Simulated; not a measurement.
Here is the system:

End structure of a constructed model of the (111)B surface of zinc-blende InP (in the relaxation 3 Al–P bonds formed), P-terminated, 2x2 Al adatom at T4 (bottom of the slab: 3 H on 4 bottom sites):

```yaml
crystal:
  lattice:
    - [8.42871, 0.00000, 0.00000]
    - [-4.21436, 7.29948, 0.00000]
    - [0.00000, 0.00000, 31.00000]
  atoms:
    - { symbol: In, position: [0.32876, 0.17124, 0.31476] }
    - { symbol: In, position: [0.84213, 0.17132, 0.31460] }
    - { symbol: In, position: [0.32868, 0.65787, 0.31460] }
    - { symbol: In, position: [0.83249, 0.66751, 0.33556] }
    - { symbol: P, position: [0.16659, 0.33341, 0.34689] }
    - { symbol: P, position: [0.66165, 0.32391, 0.34580] }
    - { symbol: P, position: [0.17609, 0.83835, 0.34580] }
    - { symbol: P, position: [0.66116, 0.83884, 0.34538] }
    - { symbol: In, position: [0.16667, 0.33333, 0.42934] }
    - { symbol: In, position: [0.66667, 0.33333, 0.42934] }
    - { symbol: In, position: [0.16667, 0.83333, 0.42934] }
    - { symbol: In, position: [0.66667, 0.83333, 0.42934] }
    - { symbol: P, position: [0.00000, 0.00000, 0.45709] }
    - { symbol: P, position: [0.50000, 0.00000, 0.45709] }
    - { symbol: P, position: [0.00000, 0.50000, 0.45709] }
    - { symbol: P, position: [0.50000, 0.50000, 0.45709] }
    - { symbol: In, position: [0.98095, 0.99011, 0.54016] }
    - { symbol: In, position: [0.50925, 0.99075, 0.54027] }
    - { symbol: In, position: [0.99979, 0.50021, 0.54187] }
    - { symbol: In, position: [0.50989, 0.51905, 0.54016] }
    - { symbol: P, position: [0.33318, 0.16682, 0.54952] }
    - { symbol: P, position: [0.83432, 0.16853, 0.57301] }
    - { symbol: P, position: [0.33147, 0.66568, 0.57301] }
    - { symbol: P, position: [0.83427, 0.66573, 0.57322] }
    - { symbol: In, position: [0.33320, 0.16680, 0.62738] }
    - { symbol: In, position: [0.82121, 0.14284, 0.65936] }
    - { symbol: In, position: [0.35716, 0.67879, 0.65936] }
    - { symbol: In, position: [0.82134, 0.67866, 0.65950] }
    - { symbol: P, position: [0.18297, 0.31703, 0.67821] }
    - { symbol: P, position: [0.63369, 0.31702, 0.67818] }
    - { symbol: P, position: [0.18298, 0.86631, 0.67818] }
    - { symbol: P, position: [0.66651, 0.83349, 0.69662] }
    - { symbol: H, position: [0.33255, 0.16745, 0.25868] }
    - { symbol: H, position: [0.83650, 0.17134, 0.25851] }
    - { symbol: H, position: [0.32866, 0.66350, 0.25851] }
    - { symbol: Al, position: [0.33333, 0.16667, 0.71180] }
```

Slab: 36 atoms, 14.8 Å thick at the start with caps and adatoms; k 3x3x1, smearing 0.025 eV, dipole-corrected; 8 atoms held, the rest relaxed; symmetry of the start imposed; no spin, no spin-orbit, no U. In PBE it lies 0.07 eV a 1x1 cell over the lowest computed structure of the same composition (2x2 Al adatom at H3).

Estimate the gap of the slab on its k-mesh that the program with PBE returns for this input.

0.54 eV

What is the computed highest filled level below the top vacuum level (PBE)?

4.92 eV
